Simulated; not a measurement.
Consider the energy of configuration A over configuration B. The value is E(A) − E(B).

Cell A: a slab of Ti (hcp, P6₃/mmc) cut along (0001), 37 atoms, hexagonal cell of 8.82 Å (67.4 Å²), symmetry P3m1 within 0.02 Å, 8.4 Å thick under 17 Å of vacuum, in-plane vectors held at the crystal's; planes from bottom to top: Ti9 × 4 | W, its two faces unlike (dipole correction applied); added, foreign or displaced atoms, above the top plane: W bound to 3 Ti at 2.44 Å; spin state with PBE: run without spin, k-point mesh 5×5×1.
```
CELL_PARAMETERS angstrom
      8.81874     0.00000     0.00000
     -4.40937     7.63725     0.00000
      0.00000     0.00000    25.27204
ATOMIC_POSITIONS crystal
  Ti 0.00088 0.99912 0.32264
  Ti 0.10999 0.22166 0.40775
  Ti 0.00021 0.99979 0.50981
  Ti 0.13116 0.23225 0.59537
  Ti 0.00088 0.33509 0.32264
  Ti 0.11049 0.55431 0.40883
  Ti 0.00021 0.33374 0.50981
  Ti 0.11335 0.56003 0.59388
  Ti 0.00230 0.66782 0.32203
  Ti 0.11049 0.88951 0.40883
  Ti 0.00667 0.67000 0.50315
  Ti 0.11335 0.88665 0.59388
  Ti 0.33218 0.99770 0.32203
  Ti 0.44464 0.22261 0.40585
  Ti 0.33000 0.99333 0.50315
  Ti 0.44518 0.22369 0.58424
  Ti 0.33223 0.33278 0.32067
  Ti 0.44464 0.55536 0.40585
  Ti 0.32589 0.32961 0.49903
  Ti 0.44518 0.55482 0.58424
  Ti 0.33218 0.66782 0.32203
  Ti 0.44569 0.88951 0.40883
  Ti 0.33000 0.67000 0.50315
  Ti 0.43997 0.88665 0.59388
  Ti 0.66491 0.99912 0.32264
  Ti 0.77834 0.22166 0.40775
  Ti 0.66626 0.99979 0.50981
  Ti 0.76775 0.23225 0.59537
  Ti 0.66722 0.33278 0.32067
  Ti 0.77739 0.55536 0.40585
  Ti 0.67039 0.32961 0.49903
  Ti 0.77631 0.55482 0.58424
  Ti 0.66722 0.66777 0.32067
  Ti 0.77834 0.89001 0.40775
  Ti 0.67039 0.67411 0.49903
  Ti 0.76775 0.86884 0.59537
  W  0.55556 0.44444 0.65413
```

Cell B: a slab of Ti (hcp, P6₃/mmc) cut along (0001), 37 atoms, hexagonal cell of 8.82 Å (67.4 Å²), symmetry P3m1 within 0.02 Å, 8.5 Å thick under 17 Å of vacuum, in-plane vectors held at the crystal's; planes from bottom to top: Ti9 × 4 | W, its two faces unlike (dipole correction applied); added, foreign or displaced atoms, above the top plane: W bound to 3 Ti at 2.45 Å; spin state with PBE: run without spin, k-point mesh 5×5×1.
```
CELL_PARAMETERS angstrom
      8.81874     0.00000     0.00000
     -4.40937     7.63725     0.00000
      0.00000     0.00000    25.27204
ATOMIC_POSITIONS crystal
  Ti 0.00082 0.99868 0.32210
  Ti 0.11299 0.22316 0.40595
  Ti 0.00040 0.99454 0.50325
  Ti 0.11370 0.22352 0.58502
  Ti 0.00082 0.33548 0.32210
  Ti 0.11080 0.55587 0.40905
  Ti 0.00040 0.33919 0.50325
  Ti 0.11416 0.55251 0.59621
  Ti 0.00000 0.66667 0.32310
  Ti 0.11080 0.88826 0.40905
  Ti 0.00000 0.66667 0.50959
  Ti 0.11416 0.89499 0.59621
  Ti 0.33119 0.99868 0.32210
  Ti 0.44351 0.22316 0.40595
  Ti 0.32747 0.99454 0.50325
  Ti 0.44315 0.22352 0.58502
  Ti 0.33333 0.33333 0.31858
  Ti 0.44351 0.55368 0.40595
  Ti 0.33333 0.33333 0.49553
  Ti 0.44315 0.55297 0.58502
  Ti 0.33119 0.66585 0.32210
  Ti 0.44609 0.88971 0.40759
  Ti 0.32747 0.66627 0.50325
  Ti 0.43498 0.88416 0.59213
  Ti 0.66667 0.00000 0.32207
  Ti 0.77695 0.22058 0.40759
  Ti 0.66667 0.00000 0.50936
  Ti 0.78251 0.23169 0.59213
  Ti 0.66799 0.33548 0.32210
  Ti 0.77841 0.55587 0.40905
  Ti 0.67213 0.33919 0.50325
  Ti 0.77168 0.55251 0.59621
  Ti 0.66799 0.66585 0.32210
  Ti 0.77695 0.88971 0.40759
  Ti 0.67213 0.66627 0.50325
  Ti 0.78251 0.88416 0.59213
  W  0.33333 0.33333 0.65568
```

All numbers come from an electronic-structure code, plane waves with PAW, its PAW set soft_1, cutoff 420 eV, 500 eV for r2SCAN. The structures are at rest with PBE, within the held lattices; other levels are single points on them. Neutral cells; Fermi-Dirac smearing of at most 0.10 eV in the solids, energies taken to zero width. The lattices are those relaxed with PBE, so at other levels the solids can be strained, which adds to the spread. Larger cells are relaxed from a start prepared with the learned potential CHGNet, on a coarser mesh till forces fall under 0.03 eV/Å, which some starts already meet. A dispersion term (D3(BJ), or D4 for r2SCAN) was computed beside these levels and is taken off wherever the name lacks it. Space groups of crystals are read within 0.01 Å. Nuclei at rest; no vibrational terms. No structure search was made; lower ones may exist. Spin-orbit coupling is left out. No correction for cell size. Cell A has symmetry P3m1 within 0.02 Å and got no random move, so less symmetric positions, which may lie lower, weren't tried. Cell B has symmetry P3m1 within 0.02 Å and got no random move, so less symmetric positions, which may lie lower, weren't tried.

Problem. Estimate the value that r2SCAN returns for this input.

Solution. -0.23 eV for A less B, so A lies lower.

Problem. What do the other levels give, and how wide is the spread?

Solution. 
```tsv
Method	value (eV)	less r2SCAN
PBE	-0.27	-0.04
```

The levels shown span only 0.04 eV, too little to tell them apart.
